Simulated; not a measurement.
**BaTiO3 under a change: uniaxial strain ε_yy = −2.96 %**

The parent structure is BaTiO3 (space group P4mm, No. 99; a = 3.9554 Å, c = 4.0442 Å). Axes: x, y, z lie along a, b, c of the conventional cell.

Now apply this change: the cell is compressed by 2.96 % along y with no lateral relaxation, atoms relaxed at fixed cell.

Method: Kohn–Sham DFT with the PBEsol functional, run with PAW and 420 eV plane waves, no spin-orbit coupling. Settings: 8×8×8 k-points, 0.05 eV Fermi–Dirac smearing.

```tsv
quantity	base	changed	shift
volume per atom	12.65 Å³	12.28 Å³	-0.37 Å³
space group	P4mm (No. 99)	Pmm2 (No. 25)	–
shortest interatomic distance	1.840 Å	1.845 Å	+0.005 Å
energy relative to the base (free energy F)	0 meV/atom	+12 meV/atom	+12 meV/atom
pressure (mean of the normal stresses, compression positive)	0.00 GPa	5.75 GPa	+5.744 GPa
band gap	1.85 eV	1.90 eV	+0.05 eV
gap character	–	indirect, R → Γ	–
smallest direct gap	2.22 eV	2.25 eV	+0.03 eV
largest internal atomic displacement	–	0.020 Å	–
stress (xx, yy, zz, yz, xz, xy; compression positive)	–	(3.69, 10.39, 3.15, 0.00, 0.00, 0.00) GPa	–
```

Final structure:

```xyz
5
Lattice="3.9554 0.0000 0.0000 0.0000 3.8383 0.0000 0.0000 0.0000 4.0442" Properties=species:S:1:pos:R:3 pbc="T T T"
Ti     1.9777     1.9192     1.8083
Ba     0.0000     0.0000     3.7679
O      1.9777     1.9192     3.6535
O      1.9777     0.0000     1.6487
O      0.0000     1.9192     1.6830
```

No phonon test of stability was made. The final runs are not spin-polarised. k-point labels follow each cell's own Brillouin zone.
